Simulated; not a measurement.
Band offsets of GaN less AlN at a (001) junction, both in the zinc blende type (AlN and GaN held in this type, which need not be the stable form) on the lattice of AlN, plain interfaces, from a 9/11 superlattice relaxed at PBE. Every level ran on that geometry; hybrids on coarser meshes.

Values marked by level come from PBE (plane waves to 420 eV, PAW); HSE06 (plane waves to 420 eV, PAW). Geometries and values that name no level are of the first. Spin–orbit coupling is left out; PBE gaps are too small against experiment. Its k-point mesh 8×8×1, Fermi–Dirac width 0.01 eV. HSE06 ran on meshes of its own (6×6×5, 6×6×4, 5×5×1); its edges and gaps are taken over the mesh and over extra points off it, mostly where PBE has its edges.

```csv
level,valence offset (eV),conduction offset (eV),alignment
PBE,+0.88,-0.80,type I
"HSE06 edges, PBE line-up",___,___,___
HSE06,___,___,–
```

**Question.** Complete the blanks.

**Answer.** 
- HSE06 edges, PBE line-up, valence offset (eV): +0.98
- HSE06 edges, PBE line-up, conduction offset (eV): -0.67
- HSE06 edges, PBE line-up, alignment: type I
- HSE06, valence offset (eV): +0.94
- HSE06, conduction offset (eV): -0.72

Against the last row, PBE's valence offset differs by -0.06 eV and its conduction offset by -0.08 eV (PBE less that row).
